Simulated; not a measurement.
Consider a 16-atom cell of Hg(S,Se) started in the zinc blende structure, site fractions S 0.500, Se 0.500, short-range order -0.17 among the nearest mixed sites of the first mixed sublattice (0 is random, a negative value favours unlike neighbours), space group Ima2 at the end, an ordered arrangement that its symmetry holds. Its start:

```
CELL_PARAMETERS angstrom
     -0.00039     6.13287     6.13349
      6.13287    -0.00039     6.13349
      6.13249     6.13249     0.00000
ATOMIC_POSITIONS crystal
  Hg 0.00463 0.00463 0.98819
  Hg 0.99576 0.99576 0.51046
  Hg 0.99332 0.50676 0.99107
  Hg 0.00676 0.49332 0.50886
  Hg 0.50676 0.99332 0.99107
  Hg 0.49332 0.00676 0.50886
  Hg 0.50463 0.50463 0.00256
  Hg 0.49576 0.49576 0.49803
  Se 0.12488 0.12488 0.12923
  S  0.12497 0.12497 0.62147
  Se 0.12290 0.62290 0.12710
  S  0.12679 0.62679 0.62321
  Se 0.62290 0.12290 0.12710
  S  0.62679 0.12679 0.62321
  S  0.62497 0.62497 0.12859
  Se 0.62488 0.62488 0.62101
```

The mixing enthalpy is taken against the end members in the zinc blende type (which need not be the stable form of HgS), relaxed in the same cell and mesh.

All values below come from PBE (plane waves to 420 eV, PAW). Spin–orbit coupling is left out; with elements this heavy it can move edges by tenths of an eV. Its k-point mesh 4×4×4, Fermi–Dirac width 0.01 eV.

```json
[
 {"end member": "HgS", "weight": "0.500", "volume per atom (Å³)": "26.83", "PBE gap (eV)": "0.00"},
 {"end member": "HgSe", "weight": "0.500", "volume per atom (Å³)": "30.67", "PBE gap (eV)": "0.00"}
]
```

Question: Predict the alloy's volume, bond lengths, mixing enthalpy and gap.

Answer: 
- volume per atom = 28.74 Å³
- Hg–S bonds (within 1.22 times the sum of covalent radii) = 2.613 Å on average, from 2.592 to 2.629 (16)
- Hg–Se bonds (within 1.22 times the sum of covalent radii) = 2.694 Å on average, from 2.683 to 2.708 (16)
- mixing enthalpy per site of the mixed sublattice = 12 meV
- departure of the mean lattice parameter from Vegard's line = under 0.15 %, inside the noise of the relaxations
- PBE gap over the mesh and listed points off it = closed or nearly so
